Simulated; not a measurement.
Take NaF in the rock salt structure (space group Fm-3m, No. 225) as the base.

```xyz
2
Lattice="0.0000 2.3145 2.3145 2.3145 0.0000 2.3145 2.3145 2.3145 0.0000" Properties=species:S:1:pos:R:3 pbc="T T T"
Na     0.0000     0.0000     0.0000
F      2.3145     2.3145     2.3145
```

Cartesian axes are those of the cell as printed.

Level of theory: PBEsol, no SOC.

It is then changed as follows: uniaxial strain ε_zz = +2.00 %, all other strain components held at zero, atoms relaxed at fixed cell.

Task: Predict the stress tensor and what it implies for the stiffness.

Result: Stress of the strained cell less that of the base (GPa, compression positive):
```
  -0.43    0.00    0.00
   0.00   -0.43    0.00
   0.00    0.00   -1.77
```

Then −Δσ_ii/ε with ε = 0.0200 gives secant stiffness values (nonlinear terms included at this strain): C33 ≈ 88 GPa, C13 ≈ 21 GPa and C23 ≈ 21 GPa.

Stability against distortions was not tested.
